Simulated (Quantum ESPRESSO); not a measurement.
## A self-consistent single point of LaNi2 (Fd-3m, 6 atoms in the cell) with Quantum ESPRESSO

Method of the run: PBEsol, GBRV 1.5 ultrasoft (PBESOL) pseudopotentials (plane waves; Quantum ESPRESSO 7.5).

Input as run:

```fortran
&control
 calculation = 'scf',
 prefix = 'pwscf',
 outdir = './work',
 pseudo_dir = './',
 tprnfor = .true.,
 tstress = .true.,
/
&system
 ibrav = 0,
 nat = 6,
 ntyp = 2,
 ecutwfc = 50,
 ecutrho = 400,
 occupations = 'smearing',
 smearing = 'gauss',
 degauss = 0.019992,
/
&electrons
 conv_thr = 1.0e-11,
/
ATOMIC_SPECIES
La   138.9055  la_pbesol_v1.uspp.F.UPF
Ni    58.6934  ni_pbesol_v1.4.uspp.F.UPF
ATOMIC_POSITIONS bohr
La   10.355165315   10.355165315   10.355165315
La    6.903443543    6.903443543    6.903443543
Ni    5.177582658    5.177582658    1.725860886
Ni    5.177582658    1.725860886    5.177582658
Ni    1.725860886    1.725860886    1.725860886
Ni    1.725860886    5.177582658    5.177582658
K_POINTS automatic
8 8 8  0 0 0
CELL_PARAMETERS angstrom
   0.000000000     3.653145000     3.653145000
   3.653145000     0.000000000     3.653145000
   3.653145000     3.653145000     0.000000000
```

Output (repeated stretches shortened):

```
     Message from routine setup:
     using ibrav=0 with symmetry is DISCOURAGED, use correct ibrav instead
     G-vector sticks info
     --------------------
     sticks:   dense  smooth     PW     G-vecs:    dense   smooth      PW
     Sum        2635    1303    379                89019    31283    4957

     bravais-lattice index     =            0
     lattice parameter (alat)  =       9.7629  a.u.
     unit-cell volume          =     658.0022 (a.u.)^3
     number of atoms/cell      =            6
     number of atomic types    =            2
     number of electrons       =        94.00
     number of Kohn-Sham states=           56
     kinetic-energy cutoff     =      50.0000  Ry
     charge density cutoff     =     400.0000  Ry
     scf convergence threshold =      1.0E-11
     mixing beta               =       0.7000
     number of iterations used =            8  plain     mixing
     Exchange-correlation= SLA  PW   PSX  PSC
                           (   1   4  10   8   0   0   0)

     crystal axes: (cart. coord. in units of alat)
               a(1) = (   0.000000   0.707107   0.707107 )
               a(2) = (   0.707107   0.000000   0.707107 )
               a(3) = (   0.707107   0.707107   0.000000 )

     reciprocal axes: (cart. coord. in units 2 pi/alat)
               b(1) = ( -0.707107  0.707107  0.707107 )
               b(2) = (  0.707107 -0.707107  0.707107 )
               b(3) = (  0.707107  0.707107 -0.707107 )

     ./la_pbesol_v1.uspp.F.UPF
     Pseudo is Ultrasoft + core correction, Zval = 11.0
     Using radial grid of  995 points,  8 beta functions with:
     Q(r) pseudized with  8 coefficients,  rinner =    1.700   1.700   1.700
                                                       1.700   1.700   1.700
                                                       1.700

     ./ni_pbesol_v1.4.uspp.F.UPF
     Pseudo is Ultrasoft + core correction, Zval = 18.0
     Using radial grid of  865 points,  6 beta functions with:
     Q(r) pseudized with 10 coefficients,  rinner =    0.980   0.980   0.980
                                                       0.980   0.980

     atomic species   valence    mass     pseudopotential
     La               11.00   138.90550     La( 1.00)
     Ni               18.00    58.69340     Ni( 1.00)

     48 Sym. Ops., with inversion, found (24 have fractional translation)

   Cartesian axes

     site n.     atom                  positions (alat units)
         1        La     tau(   1) = (   1.0606602   1.0606602   1.0606602  )
         2        La     tau(   2) = (   0.7071068   0.7071068   0.7071068  )
         3        Ni     tau(   3) = (   0.5303301   0.5303301   0.1767767  )
         4        Ni     tau(   4) = (   0.5303301   0.1767767   0.5303301  )
         5        Ni     tau(   5) = (   0.1767767   0.1767767   0.1767767  )
         6        Ni     tau(   6) = (   0.1767767   0.5303301   0.5303301  )

     number of k points=    29  Gaussian smearing, width (Ry)=  0.0200
                       cart. coord. in units 2pi/alat
        k(    1) = (   0.0000000   0.0000000   0.0000000), wk =   0.0039062
        k(    2) = (   0.0883883   0.0883883  -0.0883883), wk =   0.0312500
        k(    3) = (   0.1767767   0.1767767  -0.1767767), wk =   0.0312500
   [... 26 lines left out ...]

     Dense  grid:    89019 G-vectors     FFT dimensions: (  64,  64,  64)

     Smooth grid:    31283 G-vectors     FFT dimensions: (  48,  48,  48)

     Initial potential from superposition of free atoms

     starting charge      85.9412, renormalised to      94.0000

     negative rho (up, down):  1.645E-01 0.000E+00

     Self-consistent Calculation

     iteration #  1     ecut=    50.00 Ry     beta= 0.70
     Davidson diagonalization with overlap
     ethr =  1.00E-02,  avg # of iterations =  4.6

     total energy              =   -1311.05405335 Ry
     estimated scf accuracy    <     344.66150755 Ry

     iteration #  2     ecut=    50.00 Ry     beta= 0.70
     Davidson diagonalization with overlap
     ethr =  1.00E-02,  avg # of iterations =  8.2

     total energy              =   -1611.52361203 Ry
     estimated scf accuracy    <     639.60964671 Ry

     iteration #  3     ecut=    50.00 Ry     beta= 0.70
     Davidson diagonalization with overlap
     ethr =  1.00E-02,  avg # of iterations =  5.2

     total energy              =   -1591.89462991 Ry
     estimated scf accuracy    <     173.07920186 Ry

   [... 36 blocks of this kind left out ...]

     iteration # 40     ecut=    50.00 Ry     beta= 0.70
     Davidson diagonalization with overlap
     ethr =  1.00E-13,  avg # of iterations =  1.2

     negative rho (up, down):  9.053E-02 0.000E+00

     total energy              =   -1576.86840918 Ry
     estimated scf accuracy    <          2.1E-11 Ry

     iteration # 41     ecut=    50.00 Ry     beta= 0.70
     Davidson diagonalization with overlap
     ethr =  1.00E-13,  avg # of iterations =  2.0

     negative rho (up, down):  9.053E-02 0.000E+00

     End of self-consistent calculation

          k = 0.0000 0.0000 0.0000 (  3839 PWs)   bands (ev):

   -86.1283 -86.1147 -86.1147 -86.1147 -46.7724 -46.6982 -46.6982 -46.6982
   -46.6695 -46.6695 -46.6322 -46.6322 -46.6322 -46.6273 -46.6273 -46.6273
   -15.9741 -15.1794  -0.1725  -0.1725  -0.1725   1.1022   1.1022   1.1022
    10.0382  13.0676  13.0676  13.0676  13.4065  14.1479  14.1479  14.6101
    14.6101  14.6101  14.9940  14.9940  15.4239  15.4239  15.4239  15.4831
    15.4831  15.4831  15.5380  15.5380  16.4051  16.4051  16.4051  16.9238
    17.2149  17.2149  17.2149  18.4038  18.4038  18.4038  19.0814  19.1044

          k = 0.0884 0.0884-0.0884 (  3888 PWs)   bands (ev):

   -86.1280 -86.1151 -86.1147 -86.1147 -46.7694 -46.6979 -46.6970 -46.6970
   -46.6688 -46.6688 -46.6355 -46.6329 -46.6329 -46.6285 -46.6285 -46.6273
   -15.9525 -15.2035  -0.2004  -0.2004  -0.1807   1.1020   1.1377   1.1377
    10.2432  13.0433  13.0433  13.1315  13.4699  14.1651  14.1651  14.4155
    14.4155  14.5011  15.1029  15.1029  15.3704  15.4317  15.4317  15.4699
    15.5200  15.5200  15.6742  15.6742  16.2902  16.2902  16.3676  16.4051
    16.7831  17.2950  17.2950  18.4032  18.4032  18.9337  19.0826  19.0826

   [... 27 blocks of this kind left out ...]

     the Fermi energy is    16.6892 ev

!    total energy              =   -1576.86840918 Ry
     estimated scf accuracy    <          6.7E-13 Ry
     smearing contrib. (-TS)   =      -0.00963598 Ry
     internal energy E=F+TS    =   -1576.85877320 Ry

     The total energy is F=E-TS. E is the sum of the following terms:
     one-electron contribution =   -1030.61271316 Ry
     hartree contribution      =     572.85642480 Ry
     xc contribution           =    -238.95182051 Ry
     ewald contribution        =    -880.15066432 Ry

     convergence has been achieved in  41 iterations

     negative rho (up, down):  9.053E-02 0.000E+00

     Forces acting on atoms (cartesian axes, Ry/au):

     atom    1 type  1   force =     0.00000000    0.00000000    0.00000000
   [... zero for the other atoms too ...]

     Total force =     0.000000     Total SCF correction =     0.000000

     negative rho (up, down):  9.053E-02 0.000E+00
          total   stress  (Ry/bohr**3)                   (kbar)     P=      -29.69
  -0.00020183   0.00000000   0.00000000          -29.69        0.00        0.00
   0.00000000  -0.00020183  -0.00000000            0.00      -29.69       -0.00
   0.00000000   0.00000000  -0.00020183            0.00        0.00      -29.69

   JOB DONE.
```

The run converged in 41 iterations.

The starting cell comes from a database of computed structures (which also holds hypothetical and non-ambient phases and stackings), without a prior relaxation at this level. Spin polarisation is off.

Cost on one core of a shared machine: roughly 10 min.
